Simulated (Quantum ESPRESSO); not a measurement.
Output of a Quantum ESPRESSO run (abridged):

```
     file Al.pbe-n-kjpaw_psl.1.0.0.UPF: wavefunction(s)  3S 3P renormalized

     Message from routine setup:
     using ibrav=0 with symmetry is DISCOURAGED, use correct ibrav instead
     G-vector sticks info
     --------------------
     sticks:   dense  smooth     PW     G-vecs:    dense   smooth      PW
     Sum         703     361    121                16505     5845    1083

     bravais-lattice index     =            0
     lattice parameter (alat)  =       5.6710  a.u.
     unit-cell volume          =     171.0658 (a.u.)^3
     number of atoms/cell      =            3
     number of atomic types    =            2
     number of electrons       =         9.00
     number of Kohn-Sham states=            9
     kinetic-energy cutoff     =      40.0000  Ry
     charge density cutoff     =     320.0000  Ry
     scf convergence threshold =      1.0E-10
     mixing beta               =       0.7000
     number of iterations used =            8  plain     mixing
     Exchange-correlation= PBESOL
                           (   1   4  10   8   0   0   0)

     crystal axes: (cart. coord. in units of alat)
               a(1) = (   0.500000  -0.866025   0.000000 )
               a(2) = (   0.500000   0.866025   0.000000 )
               a(3) = (   0.000000   0.000000   1.083057 )

     reciprocal axes: (cart. coord. in units 2 pi/alat)
               b(1) = (  1.000000 -0.577350  0.000000 )
               b(2) = (  1.000000  0.577350 -0.000000 )
               b(3) = ( -0.000000  0.000000  0.923313 )

     ./Al.pbe-n-kjpaw_psl.1.0.0.UPF
     Pseudo is Projector augmented-wave + core cor, Zval =  3.0
     Shape of augmentation charge: PSQ
     Using radial grid of 1135 points,  6 beta functions with:
     Q(r) pseudized with 0 coefficients

     ./b_pbe_v1.4.uspp.F.UPF
     Pseudo is Ultrasoft + core correction, Zval =  3.0
     Using radial grid of  781 points,  4 beta functions with:
     Q(r) pseudized with  8 coefficients,  rinner =    1.100   1.100   1.100

     atomic species   valence    mass     pseudopotential
     Al                3.00    26.98150     Al( 1.00)
     B                 3.00    10.81000     B ( 1.00)

     24 Sym. Ops., with inversion, found

   Cartesian axes

     site n.     atom                  positions (alat units)
         1        Al     tau(   1) = (   0.0000000   0.0000000   0.0000000  )
         2        B      tau(   2) = (   0.5000000   0.2886751   0.5415283  )
         3        B      tau(   3) = (   0.5000000  -0.2886751   0.5415283  )

     number of k points=   126  Gaussian smearing, width (Ry)=  0.0073

     Number of k-points >= 100: set verbosity='high' to print them.

     Dense  grid:    16505 G-vectors     FFT dimensions: (  36,  36,  36)

     Smooth grid:     5845 G-vectors     FFT dimensions: (  24,  24,  25)

     Initial potential from superposition of free atoms

     starting charge       8.9971, renormalised to       9.0000

     Self-consistent Calculation

     iteration #  1     ecut=    40.00 Ry     beta= 0.70
     Davidson diagonalization with overlap
     ethr =  1.00E-02,  avg # of iterations =  3.2

     total energy              =     -51.19644047 Ry
     estimated scf accuracy    <       0.28232229 Ry

     iteration #  2     ecut=    40.00 Ry     beta= 0.70
     Davidson diagonalization with overlap
     ethr =  3.14E-03,  avg # of iterations =  2.0

     total energy              =     -51.28007260 Ry
     estimated scf accuracy    <       0.04625990 Ry

     iteration #  3     ecut=    40.00 Ry     beta= 0.70
     Davidson diagonalization with overlap
     ethr =  5.14E-04,  avg # of iterations =  1.8

     total energy              =     -51.28871327 Ry
     estimated scf accuracy    <       0.00028881 Ry

   [... 4 blocks of this kind left out ...]

     iteration #  8     ecut=    40.00 Ry     beta= 0.70
     Davidson diagonalization with overlap
     ethr =  4.36E-11,  avg # of iterations =  3.3

     total energy              =     -51.28895025 Ry
     estimated scf accuracy    <          5.7E-10 Ry

     iteration #  9     ecut=    40.00 Ry     beta= 0.70
     Davidson diagonalization with overlap
     ethr =  6.31E-12,  avg # of iterations =  1.5

     End of self-consistent calculation

     Number of k-points >= 100: set verbosity='high' to print the bands.

     the Fermi energy is    11.8522 ev

!    total energy              =     -51.28895025 Ry
     estimated scf accuracy    <          3.2E-11 Ry
     smearing contrib. (-TS)   =      -0.00025426 Ry
     internal energy E=F+TS    =     -51.28869599 Ry

     The total energy is F=E-TS. E is the sum of the following terms:
     one-electron contribution =       9.30668443 Ry
     hartree contribution      =       1.23403595 Ry
     xc contribution           =      -8.68944061 Ry
     ewald contribution        =     -19.41398625 Ry
     one-center paw contrib.   =     -33.72598951 Ry

     convergence has been achieved in   9 iterations

     Forces acting on atoms (cartesian axes, Ry/au):

     atom    1 type  1   force =     0.00000000    0.00000000    0.00000000
   [... zero for the other atoms too ...]

     Total force =     0.000000     Total SCF correction =     0.000000

          total   stress  (Ry/bohr**3)                   (kbar)     P=        0.37
  -0.00006605   0.00000000   0.00000000           -9.72        0.00        0.00
  -0.00000000  -0.00006605   0.00000000           -0.00       -9.72        0.00
   0.00000000   0.00000000   0.00013959            0.00        0.00       20.53

   JOB DONE.
```

Question: What input produced this log?

Answer: Other spellings and defaults could give the same log, and not every line can be read from it. The input that was run (DFT, PBEsol, plane waves, SSSP 1.1.2 efficiency (PBE) pseudopotentials):

```fortran
&control
  calculation = 'scf',
  outdir = './out',
  pseudo_dir = './',
  tprnfor = .true.,
  tstress = .true.,
/
&system
  ibrav = 0,
  nat = 3,
  ntyp = 2,
  ecutwfc = 40,
  ecutrho = 320,
  occupations = 'smearing',
  smearing = 'gaussian',
  degauss = 0.0073499,
  input_dft = 'pbesol',
/
&electrons
  conv_thr = 1.0d-10,
/
ATOMIC_SPECIES
Al    26.9815  Al.pbe-n-kjpaw_psl.1.0.0.UPF
B     10.8100  b_pbe_v1.4.uspp.F.UPF
CELL_PARAMETERS angstrom
   1.500484926    -2.598916128     0.000000000
   1.500484926     2.598916128     0.000000000
   0.000000000     0.000000000     3.250220000
ATOMIC_POSITIONS crystal
Al    0.000000000    0.000000000    0.000000000
B     0.333333333    0.666666667    0.500000000
B     0.666666667    0.333333333    0.500000000
K_POINTS automatic
13 13 10  0 0 0
```

The starting cell has typed, rounded lattice constants, without a prior relaxation at this level. Its lattice was rescaled by up to half a per cent.
